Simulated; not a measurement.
```
CELL_PARAMETERS angstrom
      3.88221     0.00000     0.00000
      0.00000     3.88221     0.00000
      0.00000     0.00000    48.33726
ATOMIC_POSITIONS crystal
  Ca 0.00000 0.00000 0.00549
  O  0.50000 0.50000 0.00757
  Ti 0.50000 0.50000 0.04540
  O  0.50000 0.00000 0.04890
  O  0.00000 0.50000 0.04890
  Ca 0.00000 0.00000 0.08684
  O  0.50000 0.50000 0.08856
  Ti 0.50000 0.50000 0.12554
  O  0.50000 0.00000 0.12962
  O  0.00000 0.50000 0.12962
  K  0.00000 0.00000 0.17086
  O  0.50000 0.50000 0.18626
  Nb 0.50000 0.50000 0.22326
  O  0.50000 0.00000 0.23258
  O  0.00000 0.50000 0.23258
  K  0.00000 0.00000 0.27478
  O  0.50000 0.50000 0.29135
  Nb 0.50000 0.50000 0.32836
  O  0.50000 0.00000 0.33767
  O  0.00000 0.50000 0.33767
  K  0.00000 0.00000 0.37987
  O  0.50000 0.50000 0.39645
  Nb 0.50000 0.50000 0.43346
  O  0.50000 0.00000 0.44277
  O  0.00000 0.50000 0.44277
  K  0.00000 0.00000 0.48497
  O  0.50000 0.50000 0.50155
  Nb 0.50000 0.50000 0.53856
  O  0.50000 0.00000 0.54787
  O  0.00000 0.50000 0.54787
  K  0.00000 0.00000 0.59007
  O  0.50000 0.50000 0.60665
  Nb 0.50000 0.50000 0.64367
  O  0.50000 0.00000 0.65298
  O  0.00000 0.50000 0.65298
  K  0.00000 0.00000 0.69519
  O  0.50000 0.50000 0.71178
  Nb 0.50000 0.50000 0.74879
  O  0.50000 0.00000 0.75810
  O  0.00000 0.50000 0.75810
  K  0.00000 0.00000 0.80032
  O  0.50000 0.50000 0.81691
  Nb 0.50000 0.50000 0.85392
  O  0.50000 0.00000 0.86322
  O  0.00000 0.50000 0.86322
  K  0.00000 0.00000 0.90526
  O  0.50000 0.50000 0.92293
  Nb 0.50000 0.50000 0.96028
  O  0.50000 0.00000 0.96864
  O  0.00000 0.50000 0.96864
```

These are PBE (plane waves to 420 eV, PAW) values and carry that method's errors. Spin–orbit coupling is left out; the runs are not spin-polarised. Its k-point mesh 10×10×1, Fermi–Dirac width 0.05 eV.

Question: This cell holds two materials in layers. Name them, and give the strain of bulk KNbO3 when it is held on this in-plane lattice.

Answer: A (001) superlattice of 2 unit cells of CaTiO3 and 8 of KNbO3 (both in the cubic perovskite type), in-plane lattice that of CaTiO3; the cell holds Ca2O30Ti2K8Nb8 (CaTiO3 and KNbO3 held in this type, which need not be the stable form; untilted, as the cell's symmetry holds it, where a distortion can lie lower; ending in P4mm with a mean c/a of 1.25, so no longer cubic).
- strain of bulk KNbO3 held on this lattice, in plane and along the normal: -3.58 %, then +1.52 % (a separate bulk cell, not the layers above: those are polar, with Nb well off the centre of its oxygens, and stretched far more along the normal)
